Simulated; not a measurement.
Subject: the energy of the reaction as written. Reaction: 1/3 cell B + 1/3 cell C → cell A. Negative: the products are lower in energy.

Cell A: a slab of TiAl (P4/mmm) cut along (101), 9 atoms, rectangular cell of 2.82 × 4.96 Å (14.0 Å²), symmetry Pm, 8.1 Å thick under 16 Å of vacuum, in-plane vectors held at the crystal's; planes from bottom to top: TiAl × 4 | C, its two faces unlike (dipole correction applied); added, foreign or displaced atoms, above the top plane: C bound to 2 Ti at 1.90 Å and 1 Al at 1.94 Å; spin state with PBE: run without spin, k-point mesh 16×9×1.
```xyz
9
Lattice="2.8237 0.0000 0.0000 0.0000 4.9581 0.0000 0.0000 0.0000 24.1705" Properties=species:S:1:pos:R:3 pbc="T T T"
Ti     1.4119     1.1199     8.0495
Al     0.0000     3.5832     7.8981
Ti     1.4119     4.4820    10.2890
Al     0.0000     2.0009    10.2984
Ti     1.4119     2.8770    12.6125
Al     0.0000     0.3770    12.5803
Ti     1.4119     0.9064    15.0159
Al     0.0000     3.4547    15.2574
C      0.0000     1.6749    16.0219
```

Cell B: a slab of TiAl (P4/mmm) cut along (101), 17 atoms, rectangular cell of 2.82 × 9.92 Å (28.0 Å²), symmetry Pm, 8.2 Å thick under 16 Å of vacuum, in-plane vectors held at the crystal's; planes from bottom to top: Ti2Al2 × 4 | C, its two faces unlike (dipole correction applied); added, foreign or displaced atoms, above the top plane: C bound to 2 Ti at 1.90 Å and 1 Al at 1.95 Å; spin state with PBE: run without spin, k-point mesh 16×5×1.
```xyz
17
Lattice="2.8237 0.0000 0.0000 0.0000 9.9163 0.0000 0.0000 0.0000 24.1705" Properties=species:S:1:pos:R:3 pbc="T T T"
Ti     1.4119     5.9562     8.0161
Al     0.0000     3.4620     7.8987
Ti     1.4119     4.3748    10.2715
Al     0.0000     1.9070    10.3316
Ti     1.4119     2.7910    12.6304
Al     0.0000     0.2835    12.7043
Ti     1.4119     1.0995    15.1567
Al     0.0000     8.4673    14.9864
Ti     1.4119     1.0108     8.0931
Al     0.0000     8.4402     7.9203
Ti     1.4119     9.3609    10.3510
Al     0.0000     6.8634    10.2560
Ti     1.4119     7.7098    12.5716
Al     0.0000     5.2369    12.5489
Ti     1.4119     6.0262    14.7810
Al     0.0000     3.7065    15.2537
C      0.0000     1.9563    16.1042
```

Cell C: a slab of composition Ti4Al4C2 built on TiAl (P4/mmm) (101), with 8 atoms on that crystal's sites, 10 atoms, rectangular cell of 2.82 × 4.96 Å (14.0 Å²), symmetry Pm, 8.8 Å thick under 15 Å of vacuum, in-plane vectors held at the crystal's; planes from bottom to top: TiAl × 4 | C2, its two faces unlike (dipole correction applied); foreign atoms: 2 C per cell, joined with their periodic images into an endless zigzag carbon chain along the short in-plane vector (not a separate C2 molecule), the upper C bound to 1 Ti at 2.06 Å; spin state with PBE: run without spin, k-point mesh 16×9×1.
```yaml
crystal:
  lattice:
    - [2.82370, 0.00000, 0.00000]
    - [0.00000, 4.95814, 0.00000]
    - [0.00000, 0.00000, 24.17053]
  atoms:
    - { symbol: Ti, position: [0.50000, 0.22726, 0.33061] }
    - { symbol: Al, position: [0.00000, 0.72449, 0.32462] }
    - { symbol: Ti, position: [0.50000, 0.91193, 0.42378] }
    - { symbol: Al, position: [0.00000, 0.41245, 0.42280] }
    - { symbol: Ti, position: [0.50000, 0.58919, 0.51897] }
    - { symbol: Al, position: [0.00000, 0.08360, 0.51939] }
    - { symbol: Ti, position: [0.50000, 0.24965, 0.61667] }
    - { symbol: Al, position: [0.00000, 0.73821, 0.61294] }
    - { symbol: C, position: [0.00000, 0.04985, 0.67812] }
    - { symbol: C, position: [0.50000, 0.03948, 0.69032] }
```

Computed with an electronic-structure code (plane waves, PAW), the program's default PAW set, cutoff 420 eV, 500 eV for r2SCAN. The structures are at rest with PBE, within the held lattices; other levels are single points on them. Neutral cells; Fermi-Dirac smearing of at most 0.10 eV in the solids, energies taken to zero width. The lattices are those relaxed with PBE or held as stated, so at other levels the solids can be strained, which adds to the spread. A dispersion term (D3(BJ), or D4 for r2SCAN) was computed beside these levels and is taken off wherever the name lacks it. No zero-point or thermal terms. No structure search was made; lower ones may exist. Values are for these cell sizes. The cells' k-point meshes differ in density, so the last digit is unsettled. Cell A has symmetry Pm and got no random move, so less symmetric positions, which may lie lower, weren't tried. Cell B has symmetry Pm and got no random move, so less symmetric positions, which may lie lower, weren't tried. Cell C has symmetry Pm and got no random move, so less symmetric positions, which may lie lower, weren't tried.

Problem. Estimate the value that PBE returns for this input.

Solution. 0.58 eV, for 1/3 cell B + 1/3 cell C → cell A.

Problem. List the value at the remaining levels and say how far they part.

Solution. 
```csv
Level,value (eV),less PBE
r2SCAN,0.52,-0.06
```

The levels span only 0.06 eV, too little to tell them apart.

The program is a quantum-chemistry and plane-wave code.
